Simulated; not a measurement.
A periodic model of molten C100: The frame is taken from the liquid, at a set temperature of 4500 K (mean kinetic temperature of the stretch 4463 K), run with the CHGNet potential and a short-range wall. The volume is set by the preparation, not predicted. It is a model cell: composition and starting density were chosen by hand, and all elements were melted together. Levels lie close to the Fermi energy in this frame, and no moments were tried. The stretch lasted under a few ps.

```xyz
100
Lattice="9.5553 0.0000 0.0000 0.0000 9.5553 0.0000 0.0000 0.0000 9.5553" Properties=species:S:1:pos:R:3 pbc="T T T"
C      4.6639     6.9944     8.5225
C      2.4911     4.6486     1.4968
C      1.2485     5.5123     8.0836
C      3.4474     9.1957     9.4294
C      1.9010     1.7465     5.2835
C      1.3301     8.3413     2.5470
C      3.8300     8.7900     4.1569
C      3.7422     0.7859     9.2364
C      1.4591     1.4119     0.1675
C      0.2731     2.4418     0.1262
C      2.0056     0.8869     1.3410
C      0.0234     5.1365     5.0120
C      4.3234     4.2540     6.6796
C      3.5379     6.3777     0.2057
C      0.8787     2.5708     6.2326
C      7.4163     5.7134     8.4770
C      6.2407     5.9620     1.0198
C      4.3535     4.3087     2.9181
C      4.5458     2.9972     7.2520
C      5.6605     2.5599     4.0588
C      6.3219     0.6358     1.5382
C      6.9591     6.9994     6.2919
C      8.2119     3.2657     6.7020
C      6.9339     1.9669     1.9473
C      4.9779     6.4751     5.7348
C      5.8025     0.2828     0.1181
C      3.1478     5.1417     0.4106
C      1.9296     8.2227     6.9839
C      2.8752     8.3659     2.8644
C      8.5987     6.1097     8.3937
C      9.4455     2.4644     7.0908
C      3.1838     9.2458     1.2294
C      8.5098     3.5710     5.3965
C      0.0327     0.7707     6.7403
C      4.7897     1.6612     4.3665
C      6.9200     3.0358     9.1007
C      1.1378     0.2770     2.2970
C      5.8919     9.4157     2.8049
C      1.1337     5.1014     1.7513
C      5.5975     3.9239     3.7368
C      2.4455     6.1074     3.2243
C      0.5825     4.5777     3.8603
C      3.3752     2.8141     9.5293
C      7.6497     6.9835     1.1926
C      5.2791     8.5002     0.6577
C      8.3221     9.3233     4.9924
C      4.7912     0.1698     3.7690
C      9.4516     2.4013     2.3989
C      9.5110     6.2488     4.1027
C      4.2443     7.7800     0.2386
C      7.4864     2.9164     0.8100
C      8.9417     6.6004     2.9126
C      2.3130     7.3206     2.2668
C      3.4586     2.4040     1.1758
C      6.4095     5.2689     9.2021
C      8.0391     3.1702     8.1627
C      0.4254     0.9347     2.9544
C      6.5260     5.9308     4.3560
C      0.0696     5.1827     8.8952
C      5.7626     7.8058     6.0398
C      7.5783     6.9195     4.7399
C      3.4871     8.3272     5.5657
C      9.3127     2.7698     8.4696
C      8.8540     8.9934     6.4760
C      0.6271     6.5332     5.4049
C      4.9292     0.8822     7.1451
C      6.5124     7.6484     1.4542
C      5.8534     4.1432     8.9237
C      3.0618     4.2289     7.0212
C      4.9667     5.5685     6.8956
C      7.6216     8.3536     4.1806
C      4.6469     3.3895     8.6713
C      6.5465     4.9989     1.9665
C      3.1415     1.8159     6.0202
C      7.9785     3.5230     3.8935
C      4.9412     5.9346     4.4197
C      2.0783     0.5480     8.6658
C      3.2233     8.4265     6.9506
C      9.3453     0.5924     4.1624
C      3.7361     5.3457     3.1236
C      2.2277     4.5634     8.0675
C      1.3552     0.0512     7.5868
C      9.3553     3.2798     3.3235
C      5.0417     1.1141     8.6618
C      9.0503     6.8325     7.3495
C      4.7220     8.9106     6.7927
C      5.5850     6.1763     8.1779
C      2.8204     4.0605     9.1310
C      4.4647     1.8734     6.1394
C      0.7258     0.7876     5.3229
C      7.9639     7.9926     6.8847
C      6.6222     8.2448     2.8211
C      6.6848     4.9339     3.3539
C      1.0605     6.7369     6.6376
C      7.0318     2.1847     3.3473
C      1.2174     5.8840     3.1456
C      0.0374     5.0945     1.0063
C      8.8410     2.7332     1.1149
C      8.7966     6.2283     1.5062
C      3.9067     3.0292     2.1484
```

Method: PBE-D3(BJ), scalar-relativistic without spin-orbit coupling (plane waves to 420 eV, PAW). Sampling: one k-point at (1/4, 1/4, 1/4); Fermi-Dirac width 0.1 eV; no spin polarisation. One k-point is coarse where levels lie close to the Fermi energy, as here: forces can move by some tenths of an eV/Å on a denser mesh.

**Question.** What static pressure (without the ions' kinetic part) does the frame have on this sampling and cutoff?

**Answer.** 7.17 GPa

**Question.** Which atoms bear the largest forces, and how large is the r.m.s. force component?

**Answer.** C4 (16.93 eV/Å along [-0.34, -0.92, 0.17]), C57 (16.18 eV/Å along [-0.70, 0.64, 0.33]), C8 (15.09 eV/Å along [0.36, 0.84, -0.41]), C37 (14.06 eV/Å along [0.58, -0.64, -0.50]), C96 (14.03 eV/Å along [-0.65, -0.75, -0.14]), C18 (13.14 eV/Å along [0.29, -0.95, -0.08]), C41 (12.00 eV/Å along [0.97, 0.21, -0.14]), C80 (11.74 eV/Å along [-0.45, 0.79, 0.41]). The r.m.s. component is 3.79 eV/Å.
